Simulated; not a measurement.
## Si: pressure series

The parent structure is Si (space group Ia-3, No. 206).

Si is taken in the cubic space group Ia-3 (No. 206), Pearson symbol cI16. Conventional cell: a = b = c = 6.6586 Å, α = β = γ = 90.00°. Si on 16c is coordinated by 4 Si at 2.341–2.396 Å (tetrahedral). (Neighbours: up to the widest gap in distance over summed covalent radii, below 1.35, at either atom.)
(The calculation used a cell of 8 atoms; values per cell refer to that cell.)

Cell and atoms are relaxed at each pressure.

Computed with plane-wave PAW DFT at the PBE level (unnamed code 420 eV), no SOC.

```tsv
P (GPa)	V (Å³/atom)
-2.00	18.920
-1.00	18.678
0.30	18.389
0.70	18.303
1.51	18.139
3.00	17.851
5.00	17.501
7.50	17.108
9.98	16.755
```

A third-order Birch–Murnaghan fit to these points gives V₀ = 18.45 Å³/atom, B₀ = 84 GPa and B₀′ = 4.2. At pressure 10 GPa the volume is 90.8 % of V₀.

Load acts through the strain it causes; cell and atoms are relaxed under it. Stability against distortions was not tested. No other phases were tried under pressure. This is not the structure that Si has at room temperature and ambient pressure.
